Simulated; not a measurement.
(BeTe)4/(MgS)4 zinc blende (110) superlattice on Si (MgS held in this type, which need not be the stable form), space group Pmn2_1.

```yaml
crystal:
  lattice:
    - [3.86904, 0.00000, 0.00000]
    - [0.00000, 5.46735, 0.00000]
    - [0.00000, 0.00000, 16.49156]
  atoms:
    - { symbol: Be, position: [0.00000, 0.96152, 0.99440] }
    - { symbol: Te, position: [0.50000, 0.21878, 0.00581] }
    - { symbol: Be, position: [0.50000, 0.46231, 0.12847] }
    - { symbol: Te, position: [0.00000, 0.71903, 0.12116] }
    - { symbol: Be, position: [0.00000, 0.96231, 0.24434] }
    - { symbol: Te, position: [0.50000, 0.21903, 0.25165] }
    - { symbol: Be, position: [0.50000, 0.46152, 0.37841] }
    - { symbol: Te, position: [0.00000, 0.71878, 0.36700] }
    - { symbol: Mg, position: [0.00000, 0.02497, 0.49948] }
    - { symbol: S, position: [0.50000, 0.29034, 0.49251] }
    - { symbol: Mg, position: [0.50000, 0.52888, 0.61963] }
    - { symbol: S, position: [0.00000, 0.79417, 0.62628] }
    - { symbol: Mg, position: [0.00000, 0.02888, 0.75319] }
    - { symbol: S, position: [0.50000, 0.29417, 0.74653] }
    - { symbol: Mg, position: [0.50000, 0.52497, 0.87333] }
    - { symbol: S, position: [0.00000, 0.79034, 0.88030] }
```

These are PBE (plane waves to 420 eV, PAW) values and carry that method's errors. No spin–orbit coupling; with elements this heavy it can move edges by tenths of an eV. Its k-point mesh 6×5×2, Fermi–Dirac width 0.01 eV.

**Question.** List the levels next to the gap at Γ of this cell's own (folded) zone, from the top of the valence band (the table ends after a fixed count of bands, which can cut a degenerate set).

**Answer.** 
```tsv
band	E − E_v (eV)
v4	-1.164
v3	-0.561
v2	-0.436
v1	0.000
c1	1.551
c2	1.892
c3	2.707
c4	2.771
```
